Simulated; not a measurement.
NiS2: pressure series

Start from NiS2 (space group Pa-3, No. 205; a = 5.519 Å; non-magnetic).

Cell and atoms are relaxed at each pressure.

All numbers come from PBEsol (plane waves to 420 eV, PAW, no spin-orbit coupling).

```tsv
P (GPa)	V (Å³/atom)
-2.01	14.240
-1.00	14.120
0.30	13.974
0.71	13.930
1.51	13.845
3.00	13.693
5.01	13.504
7.51	13.287
9.99	13.086
```

A third-order Birch–Murnaghan fit to these points gives V₀ = 14.01 Å³/atom, B₀ = 127 GPa and B₀′ = 4.4. At pressure 10 GPa the volume is 93.4 % of V₀.

Load acts through the strain it causes; cell and atoms are relaxed under it. Whether these cells are dynamically stable was not tested. Competing high-pressure phases were not computed. Real NiS2 is an antiferromagnetic insulator at ambient pressure, whereas these runs describe a non-magnetic metal, so the fit holds for that state only. A ferromagnetic start lost its moments in the base; antiferromagnetic order was not tried. The base started in Pbca and relaxed to Pa-3 at this level. The final runs are not spin-polarised.

The program is a quantum-chemistry and plane-wave code.
